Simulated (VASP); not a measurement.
# SiC: energy against volume

SiC (zinc blende, F-43m, 10.499 Å³/atom and stress up to 0.14 GPa in the relaxed cell, cube axes along x, y and z) under an equal strain ε along all three axes. PBE in VASP (plane waves, PAW), 600 eV, 12×12×12 Γ-centred mesh, Gaussian smearing 0.05 eV; ions are relaxed, or left where forces stay under 0.02 eV/Å, within the symmetry of each cell.

Here V stands for volume and E for E less E0.

| volume (Å³/atom) | E less E0 (meV/atom) | pressure (GPa) |
|---|---|---|
| 9.5823 | ? | ? |
| 9.8817 | 26.64 | 14.33 |
| 10.0337 | 14.79 | 10.37 |
| 10.1873 | 6.48 | 6.65 |
| 10.3424 | 1.61 | 3.15 |
| 10.4991 | 0.00 | -0.14 |
| 10.6574 | 1.53 | -3.22 |
| 10.8173 | 6.05 | -6.11 |
| 10.9787 | 13.43 | -8.81 |
| 11.1418 | 23.57 | -11.34 |

Problem. Fit E against V with the third-order Birch-Murnaghan form, a cubic in V^(-2/3), and predict the withheld value at V = 9.5823.

Solution. With u = V^(-2/3) - 0.209, the rows have u = 0.008160, 0.005961, 0.003795, 0.001662, -0.000440, -0.002510, -0.004550, -0.006559, -0.008539. Least squares gives E = 0.075 + 325.52·u + 359694·u² - 72789·u³. Residuals (row less fit): -0.002, 0.009, -0.007, 0.001, -0.001, 0.005, 0.003, -0.005, 0.002; standard error 0.006 (degrees of freedom: 5). Its minimum lies at u = -0.000452, so V0 = (0.208548)^(-3/2) = 10.50. There d²E/du² = 719600 and d³E/du³ = -436700, so B0 = (4/9) × 10.50^(-7/3) × 719600 × 0.160218 = 212 GPa (the last factor turns the table's units into GPa), and B0' = 4 + (2/3) × 0.208548 × (-436700)/719600 = 3.9. The departure of B0' from 4 comes from the cubic coefficient. At the withheld row, u = 0.012660, so E = 0.075 + 325.52 × 0.012660 + 359694 × 0.012660² - 72789 × 0.012660³ = 61.699 meV/atom. The calculation gives 61.69 meV/atom, 0.009 meV/atom below the prediction (0.0 % of the range of E in the table). The row lies outside the fitted rows, so this is an extrapolation. From the scatter of the fitted rows alone, a prediction at this place has a standard error of 0.029 meV/atom, so the miss is 0.3 times that.

Other structures, which can take over under pressure, weren't tried. The same form fitted to the pressure column gives B0' = 3.9; series where the two differ by over 0.4 aren't shown. Rows are the converged runs of the series near zero and its far end, less any whose ions stayed unrelaxed beside relaxed ones; series whose fitted rows scatter by over a few per cent of the range, as at a crossing or softening among them, aren't shown in this form.
